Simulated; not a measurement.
**Si: strain along the normal**

Si (diamond, Fd-3m, 20.054 Å³/atom at rest) under an equal strain ε in the (001) plane with the normal axis free, as in a coherent film. PBEsol in a plane-wave DFT program (PAW, default set), 420 eV, 11×11×11 Γ-centred mesh, Fermi-Dirac smearing 0.05 eV; ions are relaxed within the symmetry of each cell.

Here s stands for strain and y for normal strain.

| strain (%) | normal strain (%) |
|---|---|
| -1.50 | 1.19 |
| -1.00 | 0.79 |
| -0.50 | 0.39 |
| 0.00 | 0.00 |
| 0.50 | -0.40 |
| 1.00 | -0.81 |
| 1.50 | -1.21 |
| 3.00 | ? |

Problem. Fit y against s with a straight line, and predict the withheld value at s = 3.00.

Solution. Means: s 0, y -0.007. About the means, the sum of products is -5.5950 and the sum of squares of s is 7.0000; the slope is their ratio. Least squares gives y = -0.007 - 0.7993·s. Residuals (row less fit): -0.002, -0.002, -0.003, 0.007, 0.007, -0.004, -0.004; standard error 0.005 (degrees of freedom: 5). The slope, -0.80 ± 0.00, is the elastic response of the normal axis, −2C12/C11 for this plane. At the withheld row, y = -0.007 - 0.7993 × 3.0 = -2.405%. The calculation gives -2.47%, 0.065% below the prediction (1.8 % of the range of y, the withheld value included). The row lies outside the fitted rows, so this is an extrapolation. The residuals are near the size of the table's rounding, but their pattern, positive in the middle and negative at both ends, already hints at a curvature.

One order more, fitted to all 13 runs of the series, follows each within 0.01, so the miss is the next term of a smooth law. This level leaves no gap over 0.05 eV at strain 3.00, where the mesh may be coarse. Rows are the converged runs of the series near zero and its far end; series whose fitted rows scatter by over a few per cent of the range, as at a crossing or softening among them, aren't shown in this form. Most that stay on the fit to the last digits aren't either.
